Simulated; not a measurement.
The starting structures come from a database of crystals and need not be the phases stable at ambient conditions.

Crystal: RbI (Fm-3m, rock salt, not sure to be the ambient phase, 2 atoms a cell, 50.3 Å³ an atom); planes in its conventional cell.

These are r2SCAN (plane waves, PAW) values and carry that method's errors.

The gap is the functional's own, uncorrected, and κ follows it; spin-orbit coupling is left out. Mid-gap values are interpolated between the computed energies.

```json
[
 {"plane": "(111)", "area of the cell (Å²)": "23.6", "mid-gap κ (1/Å)": "0.34", "largest κ in the gap (1/Å)": "0.34"},
 {"plane": "(110)", "area of the cell (Å²)": "38.5", "mid-gap κ (1/Å)": "(withheld)", "largest κ in the gap (1/Å)": "(withheld)"},
 {"plane": "(001)", "area of the cell (Å²)": "27.2", "mid-gap κ (1/Å)": "(withheld)", "largest κ in the gap (1/Å)": "(withheld)"}
]
```

Task: The slowest decay depends on the direction. Supply the withheld values.

Result: 
- (110), mid-gap κ (1/Å): 0.33
- (110), largest κ in the gap (1/Å): 0.33
- (001), mid-gap κ (1/Å): 0.31
- (001), largest κ in the gap (1/Å): 0.31
